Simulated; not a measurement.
A structure of (SiC)7/(GaN)7 zinc blende (110) superlattice on GaN (GaN held in this type, which need not be the stable form) off equilibrium:

```
CELL_PARAMETERS angstrom
      3.21633     0.00000     0.00000
      0.00000     4.54853     0.00000
      0.00000     0.00000    21.79931
ATOMIC_POSITIONS crystal
  Si 0.00000 0.00000 0.00000
  C  0.50000 0.25000 0.00000
  Si 0.50000 0.50000 0.06909
  C  0.00000 0.75000 0.06909
  Si 0.00000 0.00000 0.13817
  C  0.50000 0.25000 0.13817
  Si 0.50000 0.50000 0.20726
  C  0.00000 0.75000 0.20726
  Si 0.00000 0.00000 0.27634
  C  0.50000 0.25000 0.27634
  Si 0.50000 0.50000 0.34543
  C  0.00000 0.75000 0.34543
  Si 0.00000 0.00000 0.41451
  C  0.50000 0.25000 0.41451
  Ga 0.50000 0.50000 0.48594
  N  0.00000 0.75000 0.48594
  Ga 0.00000 0.00000 0.55971
  N  0.50000 0.25000 0.55971
  Ga 0.50000 0.50000 0.63349
  N  0.00000 0.75000 0.63349
  Ga 0.00000 0.00000 0.70726
  N  0.50000 0.25000 0.70726
  Ga 0.50000 0.50000 0.78103
  N  0.00000 0.75000 0.78103
  Ga 0.00000 0.00000 0.85480
  N  0.50000 0.25000 0.85480
  Ga 0.50000 0.50000 0.92857
  N  0.00000 0.75000 0.92857
```

These are PBE (plane waves to 420 eV, PAW) values and carry that method's errors. No spin–orbit coupling. Its k-point mesh 7×5×1, Fermi–Dirac width 0.01 eV.

Question: What forces act on the atoms (eV/Å, in the order given), and what is the pressure?

Answer: 
```json
[
 {"atom": "Si1", "Fx": "0.000", "Fy": "0.218", "Fz": "-0.967"},
 {"atom": "C2", "Fx": "0.000", "Fy": "-1.823", "Fz": "0.647"},
 {"atom": "Si3", "Fx": "0.000", "Fy": "0.123", "Fz": "-0.188"},
 {"atom": "C4", "Fx": "0.000", "Fy": "-0.583", "Fz": "-0.383"},
 {"atom": "Si5", "Fx": "0.000", "Fy": "0.509", "Fz": "-0.013"},
 {"atom": "C6", "Fx": "0.000", "Fy": "-0.332", "Fz": "0.059"},
 {"atom": "Si7", "Fx": "0.000", "Fy": "0.254", "Fz": "0.000"},
 {"atom": "C8", "Fx": "0.000", "Fy": "-0.384", "Fz": "0.000"},
 {"atom": "Si9", "Fx": "0.000", "Fy": "0.509", "Fz": "0.013"},
 {"atom": "C10", "Fx": "0.000", "Fy": "-0.332", "Fz": "-0.059"},
 {"atom": "Si11", "Fx": "0.000", "Fy": "0.123", "Fz": "0.188"},
 {"atom": "C12", "Fx": "0.000", "Fy": "-0.583", "Fz": "0.383"},
 {"atom": "Si13", "Fx": "0.000", "Fy": "0.218", "Fz": "0.967"},
 {"atom": "C14", "Fx": "0.000", "Fy": "-1.823", "Fz": "-0.647"},
 {"atom": "Ga15", "Fx": "0.000", "Fy": "0.010", "Fz": "0.622"},
 {"atom": "N16", "Fx": "0.000", "Fy": "1.628", "Fz": "-0.996"},
 {"atom": "Ga17", "Fx": "0.000", "Fy": "0.211", "Fz": "0.159"},
 {"atom": "N18", "Fx": "0.000", "Fy": "0.161", "Fz": "0.290"},
 {"atom": "Ga19", "Fx": "0.000", "Fy": "-0.097", "Fz": "0.007"},
 {"atom": "N20", "Fx": "0.000", "Fy": "0.009", "Fz": "-0.067"},
 {"atom": "Ga21", "Fx": "0.000", "Fy": "0.055", "Fz": "0.000"},
 {"atom": "N22", "Fx": "0.000", "Fy": "0.007", "Fz": "0.000"},
 {"atom": "Ga23", "Fx": "0.000", "Fy": "-0.097", "Fz": "-0.007"},
 {"atom": "N24", "Fx": "0.000", "Fy": "0.009", "Fz": "0.067"},
 {"atom": "Ga25", "Fx": "0.000", "Fy": "0.211", "Fz": "-0.159"},
 {"atom": "N26", "Fx": "0.000", "Fy": "0.161", "Fz": "-0.290"},
 {"atom": "Ga27", "Fx": "0.000", "Fy": "0.010", "Fz": "-0.622"},
 {"atom": "N28", "Fx": "0.000", "Fy": "1.628", "Fz": "0.996"}
]
```

Pressure: -4.35 GPa.
